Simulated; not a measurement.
## Al2Cu, response to strain

Base system: Al2Cu (space group I4/mcm, No. 140; a = 6.060 Å, c = 4.875 Å). Axes: x, y, z lie along a, b, c of the conventional cell.

Strains are applied to the cell and any free atomic positions relax; under biaxial strain the out-of-plane vector relaxes too.

Level of theory: PBE (PAW, no spin-orbit coupling).

Notes on the quantities. pressure: mean of the normal stresses; energy relative to the base: free energy F.

```tsv
case	pressure	largest internal atomic displacement	shortest interatomic distance	energy relative to the base
base	0.0 GPa	–	2.437 Å	0 meV/atom
biaxial strain −4.16 %, plane normal [001]	5.2 GPa	–	2.520 Å	+32 meV/atom
uniaxial strain ε_yy = −5.61 %	6.7 GPa	0.040 Å	2.437 Å	+26 meV/atom
uniaxial strain ε_zz = −1.48 %	1.5 GPa	0.005 Å	2.401 Å	+1.8 meV/atom
tensor shear ε_xy = +1.51 %	0.0 GPa	0.016 Å	2.437 Å	+1.6 meV/atom
tensor shear ε_xy = +0.82 %	0.0 GPa	0.009 Å	2.437 Å	+0.5 meV/atom
```

Without a gap, meshes like the base's 12×12×12 leave anisotropic stresses uncertain by several tenths of a GPa, and small strain energies with them. Stability against distortions to lower symmetry was not tested. No other phases were tried; the real material may already have changed phase under such loads. All final runs are without spin polarisation.
